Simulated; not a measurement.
Take BN in the rock salt structure (space group Fm-3m, No. 225; a = 3.483 Å; a hypothetical phase, not in the database extracts checked) as the base.

Now apply this change: an isotropic linear strain of +2.47 %, atoms relaxed at fixed cell.

Levels (PAW): PBEsol (420 eV, no spin-orbit coupling); r2SCAN (500 eV, no spin-orbit coupling); HSE06 (420 eV, no spin-orbit coupling).

One geometry, relaxed with PBEsol, under each level:

| level | band gap | lowest conduction level above the VBM at special points | electron mass | pressure |
|---|---|---|---|---|
| PBEsol | 0.76 eV | X 0.76 eV; U 2.84 eV; K 2.84 eV; L 4.97 eV | 1.5 mₑ along k, 0.31 mₑ across (at X) | -253.4 kbar |
| r2SCAN | 0.84 eV | X 0.84 eV; U 3.17 eV; K 3.17 eV; L 5.61 eV | 1.2 mₑ along k, 0.29 mₑ across (at X) | -228.6 kbar |
| HSE06 | … | … | – | – |

Problem. Give the withheld HSE06 results.

Solution. 
- HSE06, band gap: 1.64 eV
- HSE06, lowest conduction level above the VBM at special points: X 1.64 eV; U 3.95 eV; K 3.95 eV; Γ 9.41 eV

Single points use the geometry relaxed with PBEsol. Their cutoffs differ, which shifts pressures a little. HSE06 was sampled on its mesh, a few special points and the semilocal edge points, so its gap is an upper bound. Masses are band curvatures over ±0.01 Å⁻¹ around the edge. Along k means along the line from Γ to the band edge. No phonon test of stability was made.
